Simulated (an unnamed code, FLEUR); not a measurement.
An unnamed-code input for a self-consistent single point of Mn3Ge (Fm-3m, 4 atoms in the cell) (DFT, LDA (PW92), plane waves, PAW files made with PBE):

Unnamed-code input:
```yaml
crystal:
  lattice:
    - [0.000000, 2.882435, 2.882435]
    - [2.882435, 0.000000, 2.882435]
    - [2.882435, 2.882435, 0.000000]
  atoms:
    - { symbol: Mn, position: [0.250000, 0.250000, 0.250000], spin: 4.0 }
    - { symbol: Mn, position: [0.750000, 0.750000, 0.750000], spin: 4.0 }
    - { symbol: Mn, position: [0.500000, 0.500000, 0.500000], spin: 4.0 }
    - { symbol: Ge, position: [0.000000, 0.000000, 0.000000] }
kpoints:
  mp_grid:
    grid: [7, 7, 7]
hamiltonian:
  xc: lda
  pseudopotentials:
    paw: { folder: ./paw }
    kind: paw
magnetization:
  spin_polarized: true
scf:
  occupations:
    method: fermi_dirac
    width: 0.1
output:
  forces: true
  eigenvalues: true
  stress: true
```

Question: Translate this input to FLEUR.

Answer: One input that does it (others would too):

Input of the input generator:

```
Mn3Ge crystal
&input film=f /
0.0000000000 5.4470127220 5.4470127220
5.4470127220 0.0000000000 5.4470127220
5.4470127220 5.4470127220 0.0000000000
1.0
1.0 1.0 1.0

4
25 0.2500000000 0.2500000000 0.2500000000 : 4.00
25 0.7500000000 0.7500000000 0.7500000000 : 4.00
25 0.5000000000 0.5000000000 0.5000000000 : 4.00
32 0.0000000000 0.0000000000 0.0000000000 : 0.00

&comp jspins=2 /
&exco xctyp='vwn' /
&kpt div1=7 div2=7 div3=7 /
&end /
```

```xml
<?xml version="1.0" encoding="UTF-8" standalone="no"?>
<fleurInput fleurInputVersion="0.39">
   <comment>
      Mn3Ge crystal                                                                                       
   </comment>
   <calculationSetup>
      <cutoffs Kmax="3.6" Gmax="12.6" GmaxXC="12.6" numbands="0"/>
      <scfLoop itmax="80" minDistance="0.00001" maxIterBroyd="99" imix="Anderson" alpha="0.05" precondParam="0.0" spinf="2.0"/>
      <coreElectrons ctail="T" frcor="F" kcrel="0" coretail_lmax="0"/>
      <xcFunctional name="vwn" relativisticCorrections="F"/>
      <magnetism jspins="2"/>
      <soc l_soc="F" theta="0.0" phi="0.0" spav="F"/>
      <expertModes spex="0" secvar="F"/>
      <geometryOptimization l_f="T" forcealpha="1.0" forcemix="BFGS" epsdisp="0.00001" epsforce="0.00001"/>
      <ldaU l_linMix="F" mixParam="0.05" spinf="1.0"/>
   </calculationSetup>
   <cell>
      <bzIntegration valenceElectrons="59.0" mode="hist" fermiSmearingEnergy="0.00367493">
         <kPointListSelection listName="default-1"/>
         <!-- k-points included here -->
         <xi:include xmlns:xi="http://www.w3.org/2001/XInclude" href="kpts.xml"> </xi:include>
      </bzIntegration>
      <!-- symmetry operations included here -->
      <xi:include xmlns:xi="http://www.w3.org/2001/XInclude" href="sym.xml"> </xi:include>
      <bulkLattice scale="1.0">
         <bravaisMatrix>
            <row-1>    0.0000000000000000     5.4470127220000002     5.4470127220000002</row-1>
            <row-2>    5.4470127220000002     0.0000000000000000     5.4470127220000002</row-2>
            <row-3>    5.4470127220000002     5.4470127220000002     0.0000000000000000</row-3>
         </bravaisMatrix>
      </bulkLattice>
   </cell>
   <atomSpecies>
      <species name="Manganese 4.000" element="Mn" atomicNumber="25">
         <mtSphere radius="2.20" gridPoints="761" logIncrement="0.016"/>
         <atomicCutoffs lmax="8" lnonsphr="6"/>
         <electronConfig flipSpins="F">
            <coreConfig>(1s1/2) (2s1/2) (2p1/2) (2p3/2)</coreConfig>
            <valenceConfig>(3s1/2) (3p1/2) (3p3/2) (4s1/2) (3d3/2) (3d5/2)</valenceConfig>
            <stateOccupation state="(3d3/2)" spinUp="1.5" spinDown="0.5"/>
            <stateOccupation state="(3d5/2)" spinUp="3.0" spinDown="0.0"/>
         </electronConfig>
         <energyParameters s="4" p="4" d="3" f="4"/>
         <lo type="SCLO" l="0" n="3" eDeriv="0"/>
         <lo type="SCLO" l="1" n="3" eDeriv="0"/>
      </species>
      <species name="Germanium (Ge)" element="Ge" atomicNumber="32">
         <mtSphere radius="2.20" gridPoints="761" logIncrement="0.016"/>
         <atomicCutoffs lmax="8" lnonsphr="6"/>
         <electronConfig flipSpins="F">
            <coreConfig>(1s1/2) (2s1/2) (2p1/2) (2p3/2) (3s1/2) (3p1/2) (3p3/2)</coreConfig>
            <valenceConfig>(4s1/2) (3d3/2) (3d5/2) (4p1/2) (4p3/2)</valenceConfig>
            <stateOccupation state="(4p1/2)" spinUp="0.3333333333" spinDown="0.3333333333"/>
            <stateOccupation state="(4p3/2)" spinUp="0.6666666667" spinDown="0.6666666667"/>
         </electronConfig>
         <energyParameters s="4" p="4" d="3" f="4"/>
         <lo type="HELO" l="2" n="4" eDeriv="0"/>
      </species>
   </atomSpecies>
   <atomGroups>
      <atomGroup species="Manganese 4.000">
         <relPos label="                   1">1.000/4.000 1.000/4.000 1.000/4.000</relPos>
         <relPos label="                   2">-1.000/4.000 -1.000/4.000 -1.000/4.000</relPos>
         <force calculate="T" relaxXYZ="TTT"/>
      </atomGroup>
      <atomGroup species="Manganese 4.000">
         <relPos label="                   3">1.000/2.000 1.000/2.000 1.000/2.000</relPos>
         <force calculate="T" relaxXYZ="TTT"/>
      </atomGroup>
      <atomGroup species="Germanium (Ge)">
         <relPos label="                   4">.0000000000 .0000000000 .0000000000</relPos>
         <force calculate="T" relaxXYZ="TTT"/>
      </atomGroup>
   </atomGroups>
   <output dos="F" band="F" slice="F">
      <checks vchk="F" cdinf="F"/>
      <bandDOS minEnergy="-.5*Htr" maxEnergy="0.5*Htr" sigma="0.015" storeEVData="T"/>
      <vacuumDOS vacdos="F" integ="F" star="F" nstars="0" locx1="0.0" locy1="0.0" locx2="0.0" locy2="0.0" nstm="0" tworkf="0.0"/>
      <unfoldingBand unfoldBand="F" supercellX="1" supercellY="1" supercellZ="1"/>
      <plotting iplot="0" polar="F">
         <plot TwoD="T" vec1="  1.0  0.0  0.0" vec2="  0.0  1.0  0.0" vec3="  0.0  0.0  1.0" zero="  0.0  0.0  0.0" file="plot"/>
      </plotting>
      <chargeDensitySlicing numkpt="0" minEigenval="0.0" maxEigenval="0.0" nnne="0" pallst="F"/>
      <specialOutput eonly="F"/>
      <magneticCircularDichroism mcd="F" energyLo="-10.0" energyUp="0.0"/>
   </output>
  <!-- We include the file relax.xml here to enable relaxations (see documentation) -->
  <xi:include xmlns:xi="http://www.w3.org/2001/XInclude" href="relax.xml"> <xi:fallback/> </xi:include>
</fleurInput>
```

Basis, cutoffs, solver keys and any potentials are the target program's own. This input uses DFT, LDA (Vosko-Wilk-Nusair), all-electron FLAPW (FLEUR), scalar-relativistic valence. LDA parametrisations can differ slightly between programs. The FLEUR run gives no stress, which the unnamed-code input asks for. Both were run: size of the net moment 0.28 μB/atom in the unnamed code and 0.28 in FLEUR. Though all Mn moments start parallel, both runs end ferrimagnetic: the Mn at (1/2, 1/2, 1/2) carries about 2.5 μB, and the other two about 0.7 μB each, pointing the opposite way.

On FLEUR: the starting cell comes from a database of computed structures (which also holds hypothetical and non-ambient phases and stackings), without a prior relaxation at this level. The magnetic order is the one reached from the typed start; others were not searched systematically. Values depend on the basis (sphere radii, cutoffs, local orbitals), which need not be converged.

On the unnamed code: the starting cell comes from a database of computed structures (which also holds hypothetical and non-ambient phases and stackings), without a prior relaxation at this level. The magnetic order is the one reached from the typed start; others were not searched systematically. The program warned that a starting moment was not kept. With a pressure of about -17 GPa the cell is away from its equilibrium volume at this level.
